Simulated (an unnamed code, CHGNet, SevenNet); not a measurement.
# Volume per atom of BaFI (P4/nmm, No. 129): levels of theory against measurement

Reference value: 28.74 Å³/atom (measured, temperature not stated, copied from a table, unchecked, no zero-point or thermal correction; as tabulated in doi:10.1107/S0567740877009480).

```json
[
 {"level (code)": "CHGNet-r²SCAN", "value (Å³/atom)": "30.01"},
 {"level (code)": "SevenNet-0", "value (Å³/atom)": "31.29"},
 {"level (code)": "SevenNet-l3i5", "value (Å³/atom)": "30.56"},
 {"level (code)": "PBEsol (unnamed code)", "value (Å³/atom)": "[?]"}
]
```

Task: Some entries are withheld; supply them.

Result: 
- PBEsol (unnamed code), value (Å³/atom): 27.80

Differences against the reference: CHGNet-r²SCAN +4.4 %, SevenNet-0 +8.9 %, SevenNet-l3i5 +6.3 %, PBEsol -3.3 %.

Leaving aside SevenNet-0 (doubt noted below): The reference's temperature isn't stated, so close values are not ranked against it.

The reference isn't brought to a static lattice, while the calculations are for one, so the differences are not the levels' errors alone. A static lattice is as a rule a little smaller than the measured one.  SevenNet-0: the cell has another shape than the first-principles one, perhaps another minimum in the same group. The unnamed code's density-functional and Hartree–Fock values are scalar-relativistic unless marked +SOC, with PAW data made under PBE.

Machine-learned potentials (CHGNet-r²SCAN, SevenNet-0, SevenNet-l3i5) are trained on DFT data: a solid inside that data is no test of them.

Differences are worked out from the printed values.
